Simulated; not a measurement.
TlBr (Pm-3m) under uniaxial stress along [110] (compression positive): hole conductivity mass by r2SCAN+D4 with spin-orbit coupling, rigid bands (plane waves, PAW). The unloaded cell, whose axes the loads refer to:

```
TlBr
1.0
    3.99142     0.00000     0.00000
    0.00000     3.99142     0.00000
    0.00000     0.00000     3.99142
Tl Br
1 1
Direct
  0.00000   0.00000   0.00000
  0.50000   0.50000   0.50000
```

```json
[
 {"uniaxial stress along [110] (compression positive) (GPa)": "-2", "volume per atom (Å³)": "33.11", "hole conductivity mass (mₑ)": "0.464"},
 {"uniaxial stress along [110] (compression positive) (GPa)": "-1", "volume per atom (Å³)": "32.08", "hole conductivity mass (mₑ)": "0.461"},
 {"uniaxial stress along [110] (compression positive) (GPa)": "0", "volume per atom (Å³)": "31.79", "hole conductivity mass (mₑ)": "0.458"},
 {"uniaxial stress along [110] (compression positive) (GPa)": "1", "volume per atom (Å³)": "31.72", "hole conductivity mass (mₑ)": "?"},
 {"uniaxial stress along [110] (compression positive) (GPa)": "2", "volume per atom (Å³)": "31.81", "hole conductivity mass (mₑ)": "0.439"}
]
```

Problem. Fit a straight line to ln(hole conductivity mass) against the load over the rows given, and predict the row at 1 GPa.

Solution. The means are x̄ = -0.250 GPa and ȳ = -0.7866; Σ(x − x̄)(y − ȳ) = -0.1230 and Σ(x − x̄)² = 8.750, so the slope is -1.41 % per GPa, and the rows given lie within 0.92 % of the line. At 1 GPa the line gives 0.447 mₑ; the calculation gives 0.449 mₑ, 0.34 % from it.

Masses are for dilute carriers at 300 K, harmonic means over directions unless an axis is named. Stresses and pressures are the targets of the relaxation. The structure type is held at every load. Geometry: cell and atoms relaxed with r2SCAN+D4.
